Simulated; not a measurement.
Al (fcc), Σ41 (443) [1-10] symmetric tilt. One Fe atom replaces one Al atom in a bicrystal of 56 atoms (one solute to 52 Å² of one boundary, a high coverage); atoms relaxed, cell held. Energies count from the site farthest from both boundaries, which lies only 4.6 Å away; negative means that the solute is drawn to the site. The cell is neutral. k-points: Γ-centred 2×11×2 mesh; occupations: Fermi-Dirac, 0.10 eV; spin-polarised, moments started parallel. Scalar-relativistic, no spin-orbit coupling.

Sites tried, by distance from the nearest boundary plane (Å): 0.10, 0.55, 1.03, 1.46.

Question: Does Fe segregate by PBE, and with what energy at each site?

Answer: 0.10 Å: -0.54 eV; 0.55 Å: -0.25 eV; 1.03 Å: -0.03 eV; 1.46 Å: -0.84 eV. The most favoured site tried binds it by 0.84 eV.
